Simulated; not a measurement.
Start of a relaxation of fcc Al (0 0 1) on zinc-blende InP (0 0 1) (film strained to the substrate, faces as cut), prepared with a machine-learned potential:

```xyz
23
Lattice="4.2144 0.0000 0.0051 0.0000 4.2144 0.0020 0.0366 -1.3909 29.1163" Properties=species:S:1:pos:R:3 pbc="T T T"
In     0.0263    -0.0030     4.0058
In     2.1512     2.1179     1.0226
In     0.0134     0.0013     9.9901
In     2.1210     2.1104     6.9879
In     0.0171     0.0032    15.9497
In     2.1200     2.0996    12.9728
P      0.0516     2.1068     2.5135
P      0.0115     2.1101     8.4882
P      2.1280     0.0032     5.4892
P      0.0109     2.0994    14.4643
P      2.1197    -0.0041    11.4909
Al     1.3881     3.2150    20.1977
Al     3.5748     1.0362    20.2022
Al     3.4910     3.1383    18.3958
Al     1.4861     1.1158    18.3063
Al     1.4125    -1.0515    24.0614
Al     3.5565     1.0714    24.0456
Al     3.5139    -1.0586    22.1121
Al     1.4581     1.0864    22.0797
Al     1.3655    -1.0814    27.8708
Al     3.5547     1.0987    27.7440
Al     3.4879    -1.0115    25.9652
Al     1.4415     1.0453    25.9307
```

Level of theory: PBE (plane waves to 420 eV, PAW). Spin–orbit coupling is left out; the runs are not spin-polarised. Its k-point mesh 7×7×1, Fermi–Dirac width 0.05 eV.

Held fixed: cell quantities a, b, gamma; free forces relaxed under 0.04 eV/Å.

**Question.** What does it relax into, and how much energy is released?

**Answer.** The energy falls by 0.274 eV, and the end has space group P1.

```xyz
23
Lattice="4.2144 0.0000 0.0029 0.0001 4.2140 -0.0530 0.0209 -1.7706 29.0881" Properties=species:S:1:pos:R:3 pbc="T T T"
In    -0.3527     0.2037     4.0141
In     1.7478     2.2768     0.9153
In    -0.3565     0.2804     9.9728
In     1.7520     2.3480     6.9677
In    -0.3611     0.3550    16.0215
In     1.7496     2.4252    12.9269
P     -0.3570     2.2918     2.4822
P     -0.3562     2.3685     8.4557
P      1.7534     0.2220     5.5042
P     -0.3584     2.4418    14.4305
P      1.7497     0.2997    11.4638
Al     1.7594     2.5030    20.0200
Al     3.8651     0.3953    20.1248
Al     3.8697     2.4828    18.1938
Al     1.7568     0.3740    18.1010
Al     1.7528    -1.6700    24.0031
Al     3.8598     0.4370    23.9973
Al     3.8623    -1.6891    22.0784
Al     1.7548     0.4162    22.0469
Al     1.7452    -1.6288    27.9418
Al     3.8583     0.4767    27.8212
Al     3.8549    -1.6496    26.0023
Al     1.7530     0.4570    25.9128
```
